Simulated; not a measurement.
Input:

```yaml
crystal:
  lattice:
    - [0.03544, 3.10889, 3.10889]
    - [3.10889, 0.03544, 3.10889]
    - [3.14433, 3.14433, 0.00000]
  atoms:
    - { symbol: Pb, position: [0.00000, 0.00000, 0.00000] }
    - { symbol: Se, position: [0.50000, 0.50000, 0.50000] }
```

No spin polarisation.

Calculations: plane-wave PAW DFT at the PBE level (unnamed code 420 eV), no SOC. Γ-centred 9×9×9 mesh, Fermi–Dirac width 0.05 eV.

**Question.** Predict the band gap, smallest direct gap and gap character.

**Answer.** 
```json
{
  "band_gap": "0.33 eV",
  "smallest_direct_gap": "0.42 eV",
  "gap_character": "indirect, S → R"
}
```

With Pb present, leaving out spin-orbit coupling can change the band edges. The cells carry an imposed strain or load. Whether these cells are dynamically stable was not tested. The cell was made from PbSe in the rock salt structure (space group Fm-3m, No. 225) by this change: tensor shear ε_xy = +1.14 %.
